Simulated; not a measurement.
## AlSb under a change: biaxial strain −1.51 %, plane normal [001], relaxed out of plane

The reference is AlSb in the zinc blende structure (space group F-43m, No. 216; a = 6.1570 Å). Axes: x, y, z lie along the cube axes.

Now apply this change: compressive biaxial strain of 1.51 % in the plane normal to [001], as in epitaxy on a mismatched substrate; the out-of-plane cell vector and the atoms relax.

Computed with Kohn–Sham DFT with the PBEsol functional, run with PAW and 420 eV plane waves, no spin-orbit coupling. Settings: 13×13×13 k-points, 0.05 eV Fermi–Dirac smearing.

| quantity | base | changed | shift |
|---|---|---|---|
| volume per atom | 29.18 Å³ | 28.73 Å³ | -0.45 Å³ |
| space group | F-43m (No. 216) | I-4m2 (No. 119) | – |
| shortest interatomic distance | 2.666 Å | 2.653 Å | -0.013 Å |
| energy relative to the base (free energy F) | 0 meV/atom | +3.5 meV/atom | +3.5 meV/atom |
| pressure (mean of the normal stresses, compression positive) | 0.1 kbar | 8.5 kbar | +8.47 kbar |
| band gap | 1.14 eV | 1.01 eV | -0.13 eV |
| gap character | – | indirect, Γ → Γ–X (92 % along) | – |
| smallest direct gap | 1.47 eV | 1.53 eV | +0.06 eV |
| electron mass | 2.8 mₑ along k, 0.22 mₑ across (off the special points) | 2.7 mₑ along k, 0.23 mₑ across (off the special points) | – |
| valence-band top at Γ (three highest levels, from the VBM) | 0.00, 0.00, 0.00 eV | 0.00, 0.00, -0.16 eV | – |
| valley order (the lowest conduction-band minima on the path, energy above the VBM, named in the base's zone) | a point along ⟨100⟩, about 0.9 Å⁻¹ from Γ 1.14 eV; L along ⟨111⟩ 1.28 eV; Γ 1.47 eV | a point along [010], about 0.9 Å⁻¹ from Γ 1.01 eV; X along [001] 1.17 eV; L along [111] 1.25 eV; Γ 1.53 eV | – |
| out-of-plane strain | – | +1.50 % | – |
| ratio −ε⊥/ε∥ | – | 0.99 | – |

Cost of the whole job for the changed cell (relaxation, final SCF and bands): roughly 2.0 core-minutes.

With Sb present, leaving out spin-orbit coupling can change the band edges. Masses are band curvatures over ±0.01 Å⁻¹ around the edge. Along k means along the line from Γ to the band edge. Stability against distortions was not tested. k-point labels follow each cell's own Brillouin zone.
